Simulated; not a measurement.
The structure below was relaxed with r2SCAN (PAW, no spin-orbit coupling).

Space group P-6m2 (No. 187); a = b = 3.764 Å, c = 2.825 Å, α = β = 90.00°, γ = 120.00°

```csv
atom,site,symmetry,x,y,z
W,1a,-6m2,0.0000,0.0000,0.0000
Ru,1d,-6m2,0.3333,0.6667,0.5000
```

### Question
Write out a cell with all atoms.

### Answer
```cif
data_RuW
_chemical_formula_sum 'W1 Ru1'
_space_group_name_H-M_alt 'P 1'
_space_group_IT_number 1
_cell_length_a 3.76423
_cell_length_b 3.76423
_cell_length_c 2.82454
_cell_angle_alpha 90.000
_cell_angle_beta 90.000
_cell_angle_gamma 120.000
loop_
_space_group_symop_operation_xyz
  'x, y, z'
loop_
_atom_site_label
_atom_site_type_symbol
_atom_site_fract_x
_atom_site_fract_y
_atom_site_fract_z
_atom_site_occupancy
W1 W 0.00000 0.00000 0.00000 1
Ru1 Ru 0.33333 0.66667 0.50000 1
```
This is the conventional cell.

Stability against distortions was not tested. The final runs are not spin-polarised. The cell was made from WC by this change: C → Ru; the result is a model cell, its experimental status unchecked. RuW changed shape or symmetry markedly on relaxing and may have left the parent's structure type.
